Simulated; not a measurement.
AlAs (I-4m2), PBEsol with spin-orbit coupling, rigid bands: Condition of this run: uniaxial stress zz = -2 GPa (compression positive) (the target of the relaxation). band gap 1.15 eV, N_c = 1.19e19 cm⁻³ and N_v = 7.83e18 cm⁻³ at 300 K, conductivity masses along z (a = (0.00, 2.81, 2.91) Å; b = (2.81, 0.00, 2.91) Å; c = (2.81, 2.81, 0.00) Å) of 0.263 mₑ (electrons) and 0.686 mₑ (holes). Take k_BT = 0.02585 eV.

**Question.** What built-in voltage has an abrupt junction with N_A = 1e16 and N_D = 1e18 cm⁻³, all dopants ionised?

**Answer.** V_bi = E_g/e − (k_BT/e) ln(N_c N_v/(N_A N_D)) = 1.15 − 0.02585 × 9.14 = 0.91 V. It follows the computed gap one for one.

**Question.** What thermal injection velocity √(2k_BT/πm) limits a ballistic channel along the direction named?

**Answer.** 1.05e7 cm/s for electrons and 6.50e6 cm/s for holes, a ratio of √(m_h/m_e) = 1.62, for dilute carriers.

**Question.** A film of it is 5 nm thick, with its normal along the direction named. Estimate the confinement energies in an infinite well.

**Answer.** ħ²π²/(2m t²) = 0.376 eV·nm²/(m/mₑ × t²) gives 57.2 meV for electrons and 21.9 meV for holes, so the gap would widen to about 1.23 eV. Finite barriers and nonparabolic bands lower this, and where several valleys or bands share one edge energy, the heaviest mass along the normal sets the lowest level, not this average. Uniaxial stress splits such edges, and the splitting then counts too.

Rigid, parabolic bands with the computed gap; masses take one relaxation time for all states.
